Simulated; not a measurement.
# Sr, response to strain

Consider Sr in the fcc (Cu type) structure (space group Fm-3m, No. 225; a = 6.100 Å).

Strains are applied to the cell and any free atomic positions relax.

All numbers come from r2SCAN/PAW, no spin-orbit coupling.

```json
[
 {"isotropic strain (%)": "-4.65", "pressure (GPa)": "2.0"},
 {"isotropic strain (%)": "-4.41", "pressure (GPa)": "1.9"},
 {"isotropic strain (%)": "0", "pressure (GPa)": "0.0"},
 {"isotropic strain (%)": "0.65", "pressure (GPa)": "-0.2"},
 {"isotropic strain (%)": "1.14", "pressure (GPa)": "-0.4"},
 {"isotropic strain (%)": "2.51", "pressure (GPa)": "?"},
 {"isotropic strain (%)": "3.93", "pressure (GPa)": "-1.2"}
]
```

Problem. Fit P = P₀ − Bδ + Cδ² with δ = (1 + ε)³ − 1 to the rows shown and predict the withheld row.

Solution. Least squares on the printed values gives P₀ = 0.0 GPa, B = 12.3 GPa, C = 19.9 GPa (largest residual 0.0 GPa); this predicts -0.8 GPa, and the run gives -0.8 GPa, in agreement.

No phonon test of stability was made.
